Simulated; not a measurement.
CdTe (F-43m), PBEsol with spin-orbit coupling, rigid bands: Condition of this run: hydrostatic pressure 2 GPa (the target of the relaxation). band gap 0.50 eV, N_c = 3.47e17 cm⁻³ and N_v = 1.60e19 cm⁻³ at 300 K, conductivity masses of 0.0629 mₑ (electrons) and 0.498 mₑ (holes). Take k_BT = 0.02585 eV.

Question: What thermal injection velocity √(2k_BT/πm) limits a ballistic channel?

Answer: 2.15e7 cm/s for electrons and 7.62e6 cm/s for holes, a ratio of √(m_h/m_e) = 2.81, for dilute carriers.

Question: Find the intrinsic carrier density and the intrinsic Fermi level.

Answer: n_i = √(N_c N_v) exp(−E_g/2k_BT) = 2.36e18 × exp(−9.67) = 1.5e14 cm⁻³. The level lies (k_BT/2) ln(N_v/N_c) = 50 meV from mid-gap (positive towards the conduction band). Each 0.1 eV added to the gap lowers n_i by a factor of 6.9.

Rigid, parabolic bands with the computed gap; masses take one relaxation time for all states.
